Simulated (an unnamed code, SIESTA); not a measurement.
# One structure in several programs: PdI₂ (Pnnm, 6 atoms in the cell)

Self-consistent single point.

```
PdI2
1.0
    7.04285     0.00000     0.00000
    0.00000     8.03338     0.00000
    0.00000     0.00000     3.90736
Pd I
2 4
Direct
  0.00000   0.00000   0.00000
  0.50000   0.50000   0.50000
  0.30319   0.35933   0.00000
  0.69681   0.64067   0.00000
  0.80319   0.14067   0.50000
  0.19681   0.85933   0.50000
```

Shared settings, as the unnamed code writes them: kpoints.mp_grid.grid = 2 2 3; magnetization.spin_orbit = true; scf.occupations.method = fixed. Potentials and cutoffs stand in the table.

| code | model | pressure (GPa) | largest force (eV/Å) | gap on the mesh (eV) | cutoff |
|---|---|---|---|---|---|
| unnamed code | PBEsol with spin-orbit coupling, PAW files made with PBE | -2.33 | 0.394 | 0.675 | default |
| SIESTA | GGA PBEsol with spin-orbit coupling, numerical atomic orbitals DZP, PseudoDojo PBEsol fully relativistic norm-conserving potentials (rewritten from UPF to PSML) | – | 0.137 | 0.556 | grid 400 Ry |

A dash marks a value that a program does not give, or that is left out as unsure.

Gaps are read on the mesh.

The spread over the programs that give each value: largest force within 0.257 eV/Å; gap on the mesh within 0.119 eV.

SIESTA uses small atom-centred bases, whose incompleteness enters pressures, forces and empty levels differently from a plane-wave cutoff.

The shared mesh is coarse (it stands for a supercell whose shortest vector is 12 Å), so the values are not converged in it.

The starting cell comes from a database of computed structures (which also holds hypothetical and non-ambient phases and stackings), without a prior relaxation at this level. Its lattice was rescaled by a random factor within 2.5 % of one.

Left out of this page: Elk (with a known weakness of the program).

Keys are those of the unnamed code.
